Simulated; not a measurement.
**A computed series for TiC: response to strain**

The parent structure is TiC in the rock salt structure (space group Fm-3m, No. 225; a = 4.3330 Å; relaxed with 0.1 eV smearing). Axes: x, y, z lie along the cube axes.

Strains are applied to the cell and any free atomic positions relax; under biaxial strain the out-of-plane vector relaxes too.

The values are results of PBE, no spin-orbit coupling, not measurements.

Notes on the quantities. pressure: mean of the normal stresses, compression positive; energy relative to the base: free energy F.

```json
[
 {"change": "base", "volume per atom": "10.17 Å³", "pressure": "0.0 GPa", "energy relative to the base": "0 meV/atom", "space group": "Fm-3m (No. 225)"},
 {"change": "biaxial strain +1.06 %, plane normal [110], relaxed out of plane", "volume per atom": "10.33 Å³", "pressure": "-3.7 GPa", "energy relative to the base": "+3.8 meV/atom", "space group": "Immm (No. 71)"},
 {"change": "biaxial strain +4.46 %, plane normal [110], relaxed out of plane", "volume per atom": "10.84 Å³", "pressure": "-13.6 GPa", "energy relative to the base": "+62 meV/atom", "space group": "Immm (No. 71)"},
 {"change": "isotropic strain +0.87 %", "volume per atom": "10.44 Å³", "pressure": "-6.2 GPa", "energy relative to the base": "+5.3 meV/atom", "space group": "Fm-3m (No. 225)"},
 {"change": "uniaxial strain ε_xx = +1.16 %", "volume per atom": "10.29 Å³", "pressure": "-2.8 GPa", "energy relative to the base": "+2.1 meV/atom", "space group": "I4/mmm (No. 139)"},
 {"change": "uniaxial strain ε_yy = +1.94 %", "volume per atom": "10.37 Å³", "pressure": "-4.5 GPa", "energy relative to the base": "+5.6 meV/atom", "space group": "I4/mmm (No. 139)"}
]
```

A biaxial case was relaxed in a doubled cell and then solved in the primitive one. Whether these cells are dynamically stable was not tested. All final runs are without spin polarisation.
